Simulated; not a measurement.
An input for (CdSe)6/(AgCl)2 rock salt (001) superlattice on AgCl (CdSe held in this type, which need not be the stable form):

Input:
```yaml
crystal:
  lattice:
    - [3.968170688, 0.0, 0.0]
    - [0.0, 3.968170688, 0.0]
    - [0.0, 0.0, 23.161467906]
  atoms:
    - { symbol: Cd, position: [0.0, 0.0, 0.0] }
    - { symbol: Se, position: [0.5, 0.5, 0.0] }
    - { symbol: Cd, position: [0.5, 0.5, 0.1262849] }
    - { symbol: Se, position: [0.0, 0.0, 0.1262849] }
    - { symbol: Cd, position: [0.0, 0.0, 0.2525698] }
    - { symbol: Se, position: [0.5, 0.5, 0.2525698] }
    - { symbol: Cd, position: [0.5, 0.5, 0.3788546] }
    - { symbol: Se, position: [0.0, 0.0, 0.3788546] }
    - { symbol: Cd, position: [0.0, 0.0, 0.5051395] }
    - { symbol: Se, position: [0.5, 0.5, 0.5051395] }
    - { symbol: Cd, position: [0.5, 0.5, 0.6314244] }
    - { symbol: Se, position: [0.0, 0.0, 0.6314244] }
    - { symbol: Ag, position: [0.0, 0.0, 0.7551395] }
    - { symbol: Cl, position: [0.5, 0.5, 0.7551395] }
    - { symbol: Ag, position: [0.5, 0.5, 0.8762849] }
    - { symbol: Cl, position: [0.0, 0.0, 0.8762849] }
basis:
  ecutwfc: 420
  ecutrho_ratio: 4
  xc_grid: 2
kpoints:
  mp_grid: { grid: [8, 8, 2] }
hamiltonian:
  xc: pbe
  dispersion: none
  pseudopotentials: { kind: paw }
scf:
  n_extra_bands: 20
  occupations: { method: fermi_dirac, width: 0.01 }
output:
  forces: true
  stress: true
  eigenstates:
    kpoints:
      - [0, 0, 0]
      - [0, 0, 0.5]
      - [0.5, 0.5, 0]
      - [0.5, 0, 0]
      - [0, 0.5, 0]
    e_range: [-4.0, 6.0]
    localisation: true
relax:
  f_tol: 0.02
  max_steps: 60
  cell: { fix: [a, b, angles], stress_tol: 0.08 }
```

Computed with PBE (plane waves to 420 eV, PAW). Spin–orbit coupling is left out. Its k-point mesh 8×8×2, Fermi–Dirac width 0.01 eV.

Q: Write the closing report of this run, without the band table and long remarks, to eight decimals at most.

A: 
```
SCF converged after 5 iterations
Free energy (F): -99688.820362 eV
Harris-Foulkes:  -99688.820362 eV  (|F-HF|=2.18e-10)
Internal energy: -99688.818647 eV  (E = F + TS)
E sigma→0 (E₀):  -99688.819505 eV
Entropy (-TS):   -0.001715 eV (-0.107 meV/atom)
Fermi energy:    9.992047 eV
--- Per-component energies (eV) ---
  E_band       = -5499.275452
  E_kinetic    = 5120.188442
  E_local      = -43251.627208  (includes V_loc(G=0)·N_el)
  E_nonlocal   = -3145.246046
  E_hartree    = 20583.231218
  E_xc         = -2265.969051
  E_vxc        = -2627.831512  (∫ρ·V_xc dr)
  E_paw        = -45101.067460  (= ΣΔE_a)
  E_vpaw       = -2761.217565  (= ΣTr[D̂ρ^β])
  E_aug_tail   = -0.002652  (compensation charges beyond the density's cutoff)
  E_ewald      = -31628.325889
  E_smearing   = -0.001715  (= −TS)
  E_closure    = 0.000000  (closes the sum)
  Σ components = -99688.820362   (vs F -99688.820362, Δ=0.00e0)
--- Forces (eV/Å), atoms counted from 1 ---
  atom   1  Cd     0.00000000     0.00000000     0.00186657
  atom   2  Se     0.00000000     0.00000000    -0.00233096
  atom   3  Cd     0.00000000     0.00000000    -0.00147710
  atom   4  Se     0.00000000     0.00000000    -0.00051836
  atom   5  Cd    0.00000000     0.00000000     0.00450401
  atom   6  Se     0.00000000     0.00000000    -0.00098140
  atom   7  Cd    0.00000000     0.00000000    -0.00450401
  atom   8  Se     0.00000000     0.00000000     0.00098140
  atom   9  Cd     0.00000000     0.00000000     0.00147710
  atom  10  Se     0.00000000     0.00000000     0.00051836
  atom  11  Cd     0.00000000     0.00000000    -0.00186657
  atom  12  Se     0.00000000     0.00000000     0.00233096
  atom  13  Ag     0.00000000     0.00000000    -0.00306708
  atom  14  Cl     0.00000000     0.00000000    -0.00101837
  atom  15  Ag     0.00000000     0.00000000     0.00306708
  atom  16  Cl     0.00000000     0.00000000     0.00101837
  max |Σ_I F_I| component: 4.34e-19 eV/Å
--- Stress (GPa, compression-positive) ---
        2.265541       0.000000       0.000000
        0.000000       2.265541       0.000000
        0.000000       0.000000      -0.000252
  P = ⅓ Tr σ = 1.5103 GPa (15.103 kbar)
--- Relaxed structure (4 steps of the walk, 4 accepted, 1 SCFs on fresh bases) ---
  F+E_penalty+E_count = -99688.82036221 eV   max|allowed force component| = 4.504e-3 eV/Å   (the final SCF, on the basis selected at the relaxed cell)
  cell:  # Å, volume = 363.1950 Å³
    - [3.96817069, 0.0, 0.0]
    - [0.0, 3.96817069, 0.0]
    - [0.0, 0.0, 23.06530633]
  atoms:
    - { symbol: Cd, position: [0.0, 0.0, 0.00141456] }
    - { symbol: Se, position: [0.5, 0.5, -0.00175261] }
    - { symbol: Cd, position: [0.5, 0.5, 0.12469813] }
    - { symbol: Se, position: [0.0, 0.0, 0.12616105] }
    - { symbol: Cd, position: [0.0, 0.0, 0.25315214] }
    - { symbol: Se, position: [0.5, 0.5, 0.25192017] }
    - { symbol: Cd, position: [0.5, 0.5, 0.37827226] }
    - { symbol: Se, position: [0.0, 0.0, 0.37950423] }
    - { symbol: Cd, position: [0.0, 0.0, 0.50672627] }
    - { symbol: Se, position: [0.5, 0.5, 0.50526335] }
    - { symbol: Cd, position: [0.5, 0.5, 0.63000984] }
    - { symbol: Se, position: [0.0, 0.0, 0.63317701] }
    - { symbol: Ag, position: [0.0, 0.0, 0.75195722] }
    - { symbol: Cl, position: [0.5, 0.5, 0.75754687] }
    - { symbol: Ag, position: [0.5, 0.5, 0.87946718] }
    - { symbol: Cl, position: [0.0, 0.0, 0.87387753] }
```

Cost: around 5 core-minutes (rough).
